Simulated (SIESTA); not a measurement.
## A self-consistent single point of Rb2TiCl6 (Fm-3m, 9 atoms in the cell) with SIESTA

Level of theory: GGA PBEsol, numerical atomic orbitals TZP, PseudoDojo PBEsol standard norm-conserving potentials (rewritten from UPF to PSML) in SIESTA.

This input was run:

```
# files in the folder: Ti.psml Rb.psml Cl.psml (PseudoDojo PBEsol standard)
SystemName  Rb2TiCl6
SystemLabel rb2ticl6

NumberOfAtoms                9
NumberOfSpecies              3
%block ChemicalSpeciesLabel
  1 22 Ti
  2 37 Rb
  3 17 Cl
%endblock ChemicalSpeciesLabel
LatticeConstant              1.0 Bohr
%block LatticeVectors
     0.000000000    9.374931304    9.374931304
     9.374931304    0.000000000    9.374931304
     9.374931304    9.374931304    0.000000000
%endblock LatticeVectors
AtomicCoordinatesFormat      Ang
%block AtomicCoordinatesAndAtomicSpecies
     0.000000000    0.000000000    0.000000000  1
     2.480500000    2.480500000    2.480500000  2
     7.441500000    7.441500000    7.441500000  2
     2.331670000    4.961000000    4.961000000  3
     4.961000000    2.331670000    4.961000000  3
     7.590330000    4.961000000    4.961000000  3
     4.961000000    7.590330000    4.961000000  3
     4.961000000    4.961000000    2.331670000  3
     4.961000000    4.961000000    7.590330000  3
%endblock AtomicCoordinatesAndAtomicSpecies

XC.functional                GGA
XC.authors                   PBEsol
PAO.BasisSize                TZP
PAO.EnergyShift              0.005 Ry
MeshCutoff                   300 Ry
%block kgrid.MonkhorstPack
    4   0   0  0.0
    0   4   0  0.0
    0   0   4  0.0
%endblock kgrid.MonkhorstPack
OccupationFunction           FD
ElectronicTemperature        1160.45 K

MaxSCFIterations             150
SCF.Mixer.Method             Pulay
SCF.Mixer.Weight             0.1
SCF.Mixer.History            6
SCF.DM.Tolerance             1.0E-05
Diag.ParallelOverK           true
WriteForces                  true
```

Output, abridged:

```
reinit: Reading from file input.fdf

reinit: System Name: Rb2TiCl6
reinit: System Label: rb2ticl6

coor:   Atomic-coordinates input format  =     Cartesian coordinates
coor:                                          (in Angstroms)

siesta: Atomic coordinates (Bohr) and species
siesta:      0.00000   0.00000   0.00000  1        1
siesta:      4.68747   4.68747   4.68747  2        2
siesta:     14.06240  14.06240  14.06240  2        3
siesta:      4.40622   9.37493   9.37493  3        4
siesta:      9.37493   4.40622   9.37493  3        5
siesta:     14.34364   9.37493   9.37493  3        6
siesta:      9.37493  14.34364   9.37493  3        7
siesta:      9.37493   9.37493   4.40622  3        8
siesta:      9.37493   9.37493  14.34364  3        9

siesta: System type = bulk

initatomlists: Number of atoms, orbitals, and projectors:      9   147   162

siesta: ******************** Simulation parameters ****************************
redata: Spin configuration                          = none
redata: Time-Reversal Symmetry                      = T
redata: Number of Atomic Species                    =        3
redata: Mesh Cutoff                                 =   300.0000 Ry
redata: Net charge of the system                    =     0.0000 |e|
redata: Min. number of SCF Iter                     =        0
redata: Max. number of SCF Iter                     =      150
redata: SCF convergence failure will abort job
redata: SCF mix quantity                            = Hamiltonian
redata: Mix DM or H after convergence               =   F
redata: Recompute H after scf cycle                 =   F
redata: Mix DM in first SCF step                    =   T
redata: No kicks to SCF
redata: DM Mixing Weight for Kicks                  =     0.5000
redata: Require Harris convergence for SCF          =   F
redata: Harris energy tolerance for SCF             =     0.000100 eV
redata: Require DM convergence for SCF              =   T
   [... lines left out ...]
diag: Parallel distribution                         =     1 x     1
diag: Used triangular part                          = Lower
diag: Absolute tolerance                            =  0.100E-15
diag: Orthogonalization factor                      =  0.100E-05
diag: Memory factor                                 =  1.0000

superc: Internal auxiliary supercell:     5 x     5 x     5  =     125
superc: Number of atoms, orbitals, and projectors:   1125  18375  20250

                        Single-point calculation

superc: Internal auxiliary supercell:     5 x     5 x     5  =     125
superc: Number of atoms, orbitals, and projectors:   1125  18375  20250

outcell: Unit cell vectors (Ang):
        0.000000    4.961000    4.961000
        4.961000    0.000000    4.961000
        4.961000    4.961000    0.000000

outcell: Cell vector modules (Ang)   :    7.015913    7.015913    7.015913
outcell: Cell angles (23,13,12) (deg):     60.0000     60.0000     60.0000
outcell: Cell volume (Ang**3)        :    244.1955
new_DM -- step:     1
Initializing Density Matrix...

Attempting to read DM from file... Failed...
DM filled with atomic data:

InitMesh: MESH = 60 x 60 x 60 = 216000
InitMesh: Mesh cutoff (required, used) =   300.000   303.199 Ry

stepf: Fermi-Dirac step function
        iscf     Eharris(eV)        E_KS(eV)     FreeEng(eV)     dDmax    Ef(eV) dHmax(eV)
   scf:    1    -5750.550863    -5763.732002    -5763.732002  1.303587 -5.446096 16.006480
   scf:    2    -5770.323549    -5767.365211    -5767.365211  0.058403 -5.857697  9.994951
   scf:    3    -5767.742711    -5769.461147    -5769.461411  0.108712 -6.506141  3.292899
   scf:    4    -5754.316426    -5765.216157    -5765.216157  0.146088 -5.561085 13.835562
   scf:    5    -5769.493084    -5769.945202    -5769.945436  0.134162 -6.391078  1.843817
   scf:    6    -5770.092232    -5770.045461    -5770.045584  0.023632 -6.321304  0.411016
   [... 2 lines left out ...]
   scf:    9    -5770.049088    -5770.049116    -5770.049229  0.000211 -6.309712  0.216158
   scf:   10    -5770.049523    -5770.050232    -5770.050330  0.002206 -6.295799  0.069434
   scf:   11    -5770.050374    -5770.050357    -5770.050458  0.000543 -6.299196  0.000204
   scf:   12    -5770.050356    -5770.050357    -5770.050458  0.000035 -6.299249  0.001319
   scf:   13    -5770.050357    -5770.050357    -5770.050458  0.000009 -6.299186  0.000161
SCF Convergence by DM+H criterion
max |DM_out - DM_in|         :     0.0000087246
max |H_out - H_in|      (eV) :     0.0001610822
SCF cycle converged after 13 iterations

Using DM_out to compute the final energy and forces

siesta: E_KS(eV) =            -5770.0504

siesta: E_KS - E_eggbox =     -5770.0504

siesta: Atomic forces (eV/Ang):
     1   -0.000000   -0.000000   -0.000000
     2   -0.000005   -0.000005   -0.000005
     3    0.000005    0.000005    0.000005
     4    0.104561    0.000030    0.000030
     5    0.000030    0.104561    0.000030
     6   -0.104561   -0.000030   -0.000030
     7   -0.000030   -0.104561   -0.000030
     8    0.000030    0.000030    0.104560
     9   -0.000030   -0.000030   -0.104560
   Tot   -0.000000   -0.000000   -0.000000
   Max    0.104561
   Res    0.049290    sqrt( Sum f_i^2 / 3N )
   Max    0.104561    constrained

Stress tensor Voigt[x,y,z,yz,xz,xy] (kbar):        1.77        1.77        1.77       -0.03       -0.03       -0.03
(Free)E + p*V (eV/cell)    -5770.3206
Target enthalpy (eV/cell)    -5770.0505

siesta: Program's energy decomposition (eV):
siesta: Ebs     =     -1256.857766
siesta: Eions   =      8715.514591
siesta: Ena     =      1993.376523
siesta: Ekin    =      1932.695252
siesta: Enl     =       326.476593
siesta: Eso     =         0.000000
siesta: Edftu   =         0.000000
siesta: DEna    =        34.217425
siesta: DUscf   =         1.184972
siesta: DUext   =         0.000000
siesta: Ex      =     -1231.925509
siesta: Ec      =      -110.561021
siesta: Exc     =     -1342.486531
siesta: Eharris =     -5770.050357
siesta: Etot    =     -5770.050357
siesta: FreeEng =     -5770.050458

siesta: Atomic forces (eV/Ang):
siesta:      1   -0.000000   -0.000000   -0.000000
siesta:      2   -0.000005   -0.000005   -0.000005
siesta:      3    0.000005    0.000005    0.000005
siesta:      4    0.104561    0.000030    0.000030
siesta:      5    0.000030    0.104561    0.000030
siesta:      6   -0.104561   -0.000030   -0.000030
siesta:      7   -0.000030   -0.104561   -0.000030
siesta:      8    0.000030    0.000030    0.104560
siesta:      9   -0.000030   -0.000030   -0.104560
siesta: ----------------------------------------
siesta:    Tot   -0.000000   -0.000000   -0.000000

siesta: Stress tensor (static) (eV/Ang**3):
siesta:     0.001106   -0.000017   -0.000017
siesta:    -0.000017    0.001106   -0.000017
siesta:    -0.000017   -0.000017    0.001106

siesta: Cell volume =        244.195511 Ang**3

siesta: Pressure (static):
siesta:                Solid            Molecule  Units
siesta:          -0.00001205          0.00001248  Ry/Bohr**3
siesta:          -0.00110606          0.00114552  eV/Ang**3
siesta:          -1.77209864          1.83532026  kBar
```

The run converged in 13 iterations.

The starting cell comes from a database of published, mostly measured structures (it also holds non-ambient and calculated ones), without a prior relaxation at this level. Values carry the incompleteness of an atom-centred basis.

Cost on one core of a shared machine: roughly 80 s.
